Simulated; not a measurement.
CH3 on the (100) surface of germanium (p(2x2) alternately buckled dimers; a constructed slab, bottom: dihydride, held), one in a cell of 66 Å², started at the site 'top Ge'

Calculation: r2SCAN, at the PBE geometry and the start's symmetry (plane waves to 500 eV, PAW).

Set-up: 44 atoms, 11.3 Å thick at the start with caps and adatoms under the adsorbate (thin: gaps and levels are the slab's own); mesh 3x3x1; 0.01 eV smearing; dipole correction on; single point; on the structure that PBE left under its start's symmetry; spin-polarised, ending with about 1.0 μB a cell, a value that depends on the mesh; orders that need a larger cell were not tried, no spin-orbit, no U, no dispersion correction. Its gap by band count is narrow, 0.05 eV on this mesh, and the smearing reaches across it. The program's check for a lower electronic state was not made. At the end it is bonded to Ge. In PBE this state lies 0.05 eV over the lowest of the starts that converged ('top Ge #2').

```yaml
adsorption energy against CH4(g) − ½ H2(g) at the same level: 0.097 eV
change_of_the_step_from_the_bottom_to_the_top_vacuum_level_against_the_clean_slab: -0.30 eV
height of the binding atom over the mean of the host atoms within 0.3 Å of the top one: 151.2 pm
nearest_host_atoms_of_the_binding_atom: Ge at 2.00 Å, Ge at 3.75 Å, Ge at 3.75 Å
caution: the clean host was not checked against rearrangement in a larger or rattled cell
cost: about 27 core-minutes (a rough figure)
```

A negative adsorption energy means that the adsorbate is more stable on the surface than in its reference.
